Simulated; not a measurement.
The reference is BeTe in the rock salt structure (space group Fm-3m, No. 225; a = 5.302 Å; a hypothetical phase, not in the database extracts checked).

The other end (x = 1) is BeS in the rock salt structure (space group Fm-3m, No. 225; a hypothetical phase, not in the database extracts checked): 12.09 Å³/atom, gap 0.95 eV; this end may not be an ambient phase.

All numbers come from PBEsol, PAW, 420 eV (without spin-orbit coupling).

S replaces a fraction x of Te; each row is one arrangement (x, atoms in the cell, starting space group or random), fully relaxed.

One change was made to it. Results:

```csv
quantity,base,after
volume per atom,18.63 Å³,13.92 Å³
band gap,zero,zero
mixing energy (to 0.01 eV only: unlike meshes or grids) (against an end that may be hypothetical),–,+0.15 eV/atom
mean first-shell distances,–,"Te–Be 2.406 Å (end compound 2.651 Å), S–Be 2.406 Å (end compound 2.295 Å)"
```

### Question
Name the change that was made.
A. x(S) = 0.667, 6 atoms, Immm
B. x(S) = 0.25, 8 atoms, Pm-3m
C. x(S) = 0.75, 8 atoms, Pm-3m

### Answer
C, x(S) = 0.75, 8 atoms, Pm-3m. For comparison, the mean first-shell distances in the other runs: x(S) = 0.667, 6 atoms, Immm gives Te–Be 2.619 Å (end compound 2.651 Å), S–Be 2.359 Å (end compound 2.295 Å); x(S) = 0.25, 8 atoms, Pm-3m gives Te–Be 2.580 Å (end compound 2.651 Å), S–Be 2.580 Å (end compound 2.295 Å).

These are small ordered cells, not random alloys; other orderings at the same x differ. Spin-orbit coupling, missing from the scalar runs, can matter with Te. Whether these cells are dynamically stable was not tested. All final runs are without spin polarisation. The zero or small gap of Be4TeS3 can change with the level of theory.
